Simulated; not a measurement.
Functionals compared on the (10-10) surface of wurtzite BeO in its 1x1 cell (cut with top plane Be + O, bottom plane Be + O), outermost plane spacing 0.78 Å in the ideal cut, in the program (plane waves, PAW). The structure was relaxed with PBE; the other rows are single points on it, each with its references at the same level. Cutoff 420 eV (500 eV for r2SCAN). Ionisation potential less electron affinity is the bulk band gap; PBE's edges come from a band calculation, the others move with the bulk's levels on the slab's mesh. HSE06 used the coarser mesh 6x4x1.

Model: 24-atom slab, Be12O12, 12.5 Å thick at the start, 9x6x1 mesh, Fermi-Dirac 0.025 eV, dipole correction, all atoms relaxed; symmetry of the start imposed; no spin, no spin-orbit, no U. These notes are the PBE run's.

```
functional  surface energy (J/m²)  ionisation potential (eV)  electron affinity (eV)           rough cost of the single point
----------  ---------------------  -------------------------  ----------------------  ---------------------------------------
PBE                          1.30                       7.30                   -0.15                                        –
LDA                          1.65                       7.65                    0.26   about 60 core-seconds (a rough figure)
PBEsol                       1.48                       7.34                    0.05                  roughly 60 core-seconds
RPBE                         1.11                       7.16                   -0.39   about 70 core-seconds (a rough figure)
r2SCAN                       1.53                       7.67                   -0.62  about 120 core-seconds (a rough figure)
HSE06                           …                          …                       …                  roughly 14 core-minutes
```

### Question
Fill in the missing entries.

### Answer

- HSE06, surface energy (J/m²): 1.39
- HSE06, ionisation potential (eV): 8.43
- HSE06, electron affinity (eV): -0.88

The program is a first-principles code.
